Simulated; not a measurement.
# rock-salt TaC (0 0 1) on zinc-blende CuI (0 0 1) (film strained to the substrate, started from cuts of the bulks and a machine-learned relaxation; slabs Cu5I6 and C12Ta12, which can lie off the formulas)

A periodic stack without vacuum, rock-salt TaC (0 0 1) on zinc-blende CuI (0 0 1) (film strained to the substrate, started from cuts of the bulks and a machine-learned relaxation; slabs Cu5I6 and C12Ta12, which can lie off the formulas): substrate slab Cu5I6, film C12Ta12, surface cells [[1, 0], [1, 1]] and [[0, -1], [2, 1]], film strained by -3.9 and -3.9 %, outermost planes I/I and CTa/CTa as cut, which need not be the usual terminations and can put a slab off its formula.

The start was prepared with a machine-learned potential, and the result is one local minimum, with the in-plane cell held and forces under 0.04 eV/Å; the film can end far from its bulk form.

Computed with PBE (plane waves to 420 eV, PAW). Spin–orbit coupling is left out; the runs are not spin-polarised; PBE gaps are too small against experiment. Its k-point mesh 7×7×1, Fermi–Dirac width 0.05 eV.

```
Item                                                                                                                                                                                  Value
-------------------------------------------------------------------------------  ----------------------------------------------------------------------------------------------------------
interface area                                                                                                                                                                      18.5 Å²
period                                                                                                                                                                              32.44 Å
heights between the nearest atoms of the two slabs at the two interfaces                                                                                                    2.93 and 2.93 Å
I–Ta contacts across the interfaces within 1.22 times the sum of covalent radii                                                                                              2, mean 3.03 Å
estimate of the barrier                                                          withheld, since the Fermi level falls at or inside a band of the host, which a slab this thin can't settle
```

```
Cu5Ta12C12I6
1.0
    4.29866    -0.00132     0.06899
   -0.00088     4.29711     0.13729
   -0.54739     1.04358    32.48530
Cu I C Ta
5 6 12 12
Direct
  0.98715   0.05067   0.18579
  0.48751   0.59708   0.09146
  0.98593   0.95642   0.37359
  0.48701   0.50393   0.27969
  0.48445   0.40988   0.46788
  0.98723   0.57330   0.13914
  0.48466   0.11898   0.04643
  0.98708   0.47938   0.32654
  0.48737   0.02668   0.23283
  0.98448   0.38042   0.51289
  0.48603   0.93215   0.42022
  0.98264   0.29987   0.67404
  0.48263   0.79993   0.67388
  0.48233   0.33415   0.60329
  0.98226   0.83392   0.60391
  0.98341   0.23242   0.81350
  0.48343   0.73247   0.81338
  0.48305   0.26513   0.74577
  0.98302   0.76502   0.74599
  0.98428   0.16378   0.95545
  0.48429   0.66350   0.95599
  0.48384   0.19771   0.88527
  0.98385   0.69764   0.88544
  0.48267   0.29900   0.67579
  0.98264   0.79906   0.67576
  0.98235   0.33269   0.60643
  0.48232   0.83121   0.60936
  0.48343   0.23127   0.81588
  0.98346   0.73098   0.81647
  0.98303   0.26623   0.74350
  0.48301   0.76658   0.74277
  0.48429   0.16501   0.95288
  0.98427   0.66644   0.94996
  0.98383   0.19861   0.88340
  0.48385   0.69848   0.88367
```
